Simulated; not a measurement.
Functionals compared on the (100) surface of rock-salt TiC, Mg on all Ti sites of the second plane (bottom of the slab: a bare face, its two planes held), in the program (plane waves, PAW). The structure was relaxed with PBE; the other rows are single points on it. Cutoff 420 eV.

Model: 12-atom slab, 10.6 Å thick at the start with caps and adatoms (thin: gaps and levels are the slab's own), 12x12x1 mesh, Fermi-Dirac 0.1 eV, dipole correction, 4 atoms held, the rest relaxed; held to the start's symmetry, so lower structures may exist; no spin, no spin-orbit, no U. In PBE it lies 0.68 eV a 1x1 cell over the lowest computed structure of the same composition (Mg on all Ti sites of the top plane). These notes are the PBE run's.

```tsv
functional	work function of the top face (eV)	rough cost of the single point
PBE	4.89	–
RPBE	[?]	around 40 core-seconds (rough)
```

Q: Some entries are withheld; supply them.

A: 
- RPBE, work function of the top face (eV): 4.74

The program is an electronic-structure code.
